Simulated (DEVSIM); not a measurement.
Device: Mo/Ta2O5/p-Si capacitor, at 300 K.

```
layer (left to right)  material  thickness (nm)  Na (cm⁻³)
---------------------  --------  --------------  ---------
1                         Ta2O5            3.40          -
2                            Si            1200     2.2e17
```

Metal gate on the left, work function 4.6 eV. Fixed charge at the semiconductor interface -2.5e10 cm⁻² (in units of +e); interface traps 4.3e10 cm⁻² eV⁻¹, uniform in energy, neutral level at 0.3 of the gap above the valence band.

Constants are typed, rounded textbook-type inputs, not results; the design itself was drawn at random and stands for no fabricated device. Values at 300 K.

```tsv
parameter	Ta2O5	Si
gap (eV)	4.4	1.124
affinity (eV)	3.3	4.05
permittivity	24	11.7
Nc (cm⁻³)	-	2.86e19
Nv (cm⁻³)	-	3.1e19
```

Model (solved in DEVSIM): 1D Poisson equation in equilibrium, Boltzmann statistics, complete ionisation; no quantum confinement or tunnelling. Metal contacts follow the ideal Schottky-Mott rule: no Fermi-level pinning, no interface dipoles.

Base results: threshold voltage (band bending 2φF) (V) 0.46; minimum of the low-frequency capacitance (μF/cm²) 0.166; flat-band voltage (V) -0.45.

### Question
What follows from this one change: interface trap density 4.3e+10 → 0 cm^-2 eV^-1?

### Answer
threshold voltage (band bending 2φF) little changed (0.46 V); minimum of the low-frequency capacitance 0.166 → 0.159 μF/cm²; flat-band voltage little changed (-0.44 V).

### Question
What follows from this one change: substrate doping 2.2e+17 → 1.1e+16 cm^-3?

### Answer
threshold voltage (band bending 2φF) 0.46 → 0.36 V; minimum of the low-frequency capacitance 0.166 → 0.0479 μF/cm²; flat-band voltage -0.45 → -0.37 V.
